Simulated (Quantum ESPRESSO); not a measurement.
Output of a Quantum ESPRESSO run (abridged):

```
     Message from routine setup:
     using ibrav=0 with symmetry is DISCOURAGED, use correct ibrav instead
     G-vector sticks info
     --------------------
     sticks:   dense  smooth     PW     G-vecs:    dense   smooth      PW
     Sum        1513    1513    437                44299    44299    6979

     bravais-lattice index     =            0
     lattice parameter (alat)  =       7.2759  a.u.
     unit-cell volume          =     385.1737 (a.u.)^3
     number of atoms/cell      =            5
     number of atomic types    =            3
     number of electrons       =        71.00
     number of Kohn-Sham states=           43
     kinetic-energy cutoff     =      90.0000  Ry
     charge density cutoff     =     360.0000  Ry
     scf convergence threshold =      1.0E-10
     mixing beta               =       0.4000
     number of iterations used =            8  plain     mixing
     Exchange-correlation= PBESOL
                           (   1   4  10   8   0   0   0)

     crystal axes: (cart. coord. in units of alat)
               a(1) = (   1.000000   0.000000   0.000000 )
               a(2) = (   0.000000   1.000000   0.000000 )
               a(3) = (   0.000000   0.000000   1.000000 )

     reciprocal axes: (cart. coord. in units 2 pi/alat)
               b(1) = (  1.000000  0.000000  0.000000 )
               b(2) = (  0.000000  1.000000  0.000000 )
               b(3) = (  0.000000  0.000000  1.000000 )

     ./Fe.upf
     Pseudo is Norm-conserving + core correction, Zval = 16.0
     Using radial grid of 1426 points,  6 beta functions with:

     ./Pd.upf
     Pseudo is Norm-conserving + core correction, Zval = 18.0
     Using radial grid of 1238 points,  6 beta functions with:

     ./N.upf
     Pseudo is Norm-conserving + core correction, Zval =  5.0
     Using radial grid of 1058 points,  4 beta functions with:

     atomic species   valence    mass     pseudopotential
     Fe               16.00    55.84500     Fe( 1.00)
     Pd               18.00   106.42000     Pd( 1.00)
     N                 5.00    14.00700     N ( 1.00)

     Starting magnetic structure
     atomic species   magnetization
     Fe              0.250
     Pd              0.000
     N               0.000

     48 Sym. Ops., with inversion, found

   Cartesian axes

     site n.     atom                  positions (alat units)
         1        Fe     tau(   1) = (   0.5000000   0.0000000   0.5000000  )
         2        Fe     tau(   2) = (   0.0000000   0.5000000   0.5000000  )
         3        Fe     tau(   3) = (   0.5000000   0.5000000   0.0000000  )
         4        Pd     tau(   4) = (   0.0000000   0.0000000   0.0000000  )
         5        N      tau(   5) = (   0.5000000   0.5000000   0.5000000  )

     number of k points=    20  Fermi-Dirac smearing, width (Ry)=  0.0037
                       cart. coord. in units 2pi/alat
        k(    1) = (   0.0000000   0.0000000   0.0000000), wk =   0.0046296
        k(    2) = (   0.0000000   0.0000000   0.1666667), wk =   0.0277778
        k(    3) = (   0.0000000   0.0000000   0.3333333), wk =   0.0277778
   [... 17 lines left out ...]

     Dense  grid:    44299 G-vectors     FFT dimensions: (  45,  45,  45)

     Initial potential from superposition of free atoms

     starting charge      70.9988, renormalised to      71.0000

     Self-consistent Calculation

     iteration #  1     ecut=    90.00 Ry     beta= 0.40
     Davidson diagonalization with overlap
     ethr =  1.00E-02,  avg # of iterations =  4.1

     total energy              =   -1033.71469062 Ry
     estimated scf accuracy    <      15.15771954 Ry

     total magnetization       =     5.57 Bohr mag/cell
     absolute magnetization    =     5.70 Bohr mag/cell

     iteration #  2     ecut=    90.00 Ry     beta= 0.40
     Davidson diagonalization with overlap
     ethr =  1.00E-02,  avg # of iterations =  3.0

     total energy              =   -1040.38418904 Ry
     estimated scf accuracy    <      27.70216046 Ry

     total magnetization       =     4.01 Bohr mag/cell
     absolute magnetization    =     4.59 Bohr mag/cell

     iteration #  3     ecut=    90.00 Ry     beta= 0.40
     Davidson diagonalization with overlap
     ethr =  1.00E-02,  avg # of iterations =  3.4

     total energy              =   -1041.63628597 Ry
     estimated scf accuracy    <       3.90246284 Ry

     total magnetization       =     7.75 Bohr mag/cell
     absolute magnetization    =     8.13 Bohr mag/cell

   [... 11 blocks of this kind left out ...]

     iteration # 15     ecut=    90.00 Ry     beta= 0.40
     Davidson diagonalization with overlap
     ethr =  8.65E-11,  avg # of iterations =  2.0

     total energy              =   -1041.77260059 Ry
     estimated scf accuracy    <          1.7E-09 Ry

     total magnetization       =     8.20 Bohr mag/cell
     absolute magnetization    =     8.61 Bohr mag/cell

     iteration # 16     ecut=    90.00 Ry     beta= 0.40
     Davidson diagonalization with overlap
     ethr =  2.34E-12,  avg # of iterations =  2.7

     Magnetic moment per site  (integrated on atomic sphere of radius R)
     atom   1 (R=0.206)  charge= 13.0365  magn=  2.4181
     atom   2 (R=0.206)  charge= 13.0365  magn=  2.4181
     atom   3 (R=0.206)  charge= 13.0365  magn=  2.4181
     atom   4 (R=0.292)  charge= 16.4055  magn=  0.4082
     atom   5 (R=0.206)  charge=  4.2260  magn=  0.0250

     End of self-consistent calculation

 ------ SPIN UP ------------

          k = 0.0000 0.0000 0.0000 (  5497 PWs)   bands (ev):

   -70.7245 -70.6953 -70.6953 -66.9011 -37.1285 -37.1285 -37.1285 -36.9000
   -36.9000 -36.9000 -36.8996 -36.8996 -36.8996 -32.6584 -32.6584 -32.6584
     0.4464  10.8379  12.4353  12.4353  12.7212  12.7212  12.7212  12.7508
    12.7508  12.7508  14.5162  14.5162  14.5162  15.4111  15.4111  16.3419
    16.3419  16.3419  16.3794  16.4500  16.4500  16.9067  16.9067  16.9067
    19.2009  22.5882  22.5882

          k = 0.0000 0.0000 0.1667 (  5538 PWs)   bands (ev):

   -70.7227 -70.6970 -70.6953 -66.9011 -37.1259 -37.1259 -37.1239 -36.9044
   -36.9024 -36.9024 -36.9003 -36.8996 -36.8996 -32.6600 -32.6587 -32.6587
     0.5665  10.8998  11.9900  12.1858  12.1858  12.5900  12.6513  12.8573
    13.3016  13.3016  14.3850  14.6444  14.6444  15.4382  15.5815  16.2565
    16.3421  16.3904  16.3904  16.3935  16.4531  16.5704  16.5704  16.9053
    19.4455  21.4476  22.9740

   [... 18 blocks of this kind left out ...]

 ------ SPIN DOWN ----------

          k = 0.0000 0.0000 0.0000 (  5497 PWs)   bands (ev):

   -67.9254 -67.8931 -67.8931 -66.5126 -34.3561 -34.3561 -34.3561 -33.9297
   -33.9297 -33.9297 -33.9153 -33.9153 -33.9153 -32.2616 -32.2616 -32.2616
     0.6675  11.2779  12.8890  12.8890  12.8890  13.2126  13.2126  13.9972
    13.9972  13.9972  16.5541  16.5541  16.5541  17.8314  17.8314  18.3378
    18.3378  19.1245  19.1245  19.1245  19.3253  19.3392  19.3392  19.3392
    21.3629  22.6810  22.6810

          k = 0.0000 0.0000 0.1667 (  5538 PWs)   bands (ev):

   -67.9235 -67.8950 -67.8931 -66.5127 -34.3543 -34.3543 -34.3533 -33.9321
   -33.9294 -33.9294 -33.9166 -33.9166 -33.9157 -32.2643 -32.2625 -32.2625
     0.7841  11.2110  12.5028  12.6344  12.6344  13.3461  13.4829  14.0927
    14.3350  14.3350  16.4220  16.6080  16.6080  17.7772  17.8932  18.1921
    18.2696  18.7287  18.7287  19.1197  19.1861  19.2624  19.2624  19.3395
    21.5086  21.9129  23.2819

   [... 18 blocks of this kind left out ...]

     the Fermi energy is    17.7296 ev

!    total energy              =   -1041.77260059 Ry
     estimated scf accuracy    <          4.0E-11 Ry
     smearing contrib. (-TS)   =      -0.00269153 Ry
     internal energy E=F+TS    =   -1041.76990905 Ry

     The total energy is F=E-TS. E is the sum of the following terms:
     one-electron contribution =    -418.06292420 Ry
     hartree contribution      =     252.13638172 Ry
     xc contribution           =    -152.76830412 Ry
     ewald contribution        =    -723.07506246 Ry

     total magnetization       =     8.20 Bohr mag/cell
     absolute magnetization    =     8.61 Bohr mag/cell

     convergence has been achieved in  16 iterations

     Forces acting on atoms (cartesian axes, Ry/au):

     atom    1 type  1   force =     0.00000000    0.00000000    0.00000000
   [... zero for the other atoms too ...]

     Total force =     0.000000     Total SCF correction =     0.000000

          total   stress  (Ry/bohr**3)                   (kbar)     P=      -83.58
  -0.00056816   0.00000000   0.00000000          -83.58        0.00        0.00
   0.00000000  -0.00056816   0.00000000            0.00      -83.58        0.00
   0.00000000   0.00000000  -0.00056816            0.00        0.00      -83.58

   JOB DONE.
```

Task: What input produced this log?

Result: Other spellings and defaults could give the same log, and not every line can be read from it. The input that was run (DFT, PBEsol, plane waves, PseudoDojo standard norm-conserving (PBESOL) pseudopotentials):

```fortran
&control
 calculation = 'scf'
 prefix = 'pwscf'
 outdir = './tmp'
 pseudo_dir = './'
 tprnfor = .true.
 tstress = .true.
/
&system
 ibrav = 0
 celldm(1) = 7.27588022
 nat = 5
 ntyp = 3
 ecutwfc = 90
 occupations = 'smearing'
 smearing = 'fermi-dirac'
 degauss = 0.0036749
 nspin = 2
 starting_magnetization(1) = 0.250
/
&electrons
 conv_thr = 1e-10
 mixing_beta = 0.4
/
ATOMIC_SPECIES
Fe    55.8450  Fe.upf
Pd   106.4200  Pd.upf
N     14.0070  N.upf
ATOMIC_POSITIONS alat
Fe    0.50000000    0.00000000    0.50000000
Fe    0.00000000    0.50000000    0.50000000
Fe    0.50000000    0.50000000    0.00000000
Pd    0.00000000    0.00000000    0.00000000
N     0.50000000    0.50000000    0.50000000
K_POINTS automatic
6 6 6  0 0 0
CELL_PARAMETERS alat
   1.00000000     0.00000000     0.00000000
   0.00000000     1.00000000     0.00000000
   0.00000000     0.00000000     1.00000000
```

The starting cell comes from a database of computed structures (which also holds hypothetical and non-ambient phases and stackings), without a prior relaxation at this level. The magnetic order is the one reached from the typed start; others were not searched systematically. With a pressure of about -8 GPa the cell is away from its equilibrium volume at this level.
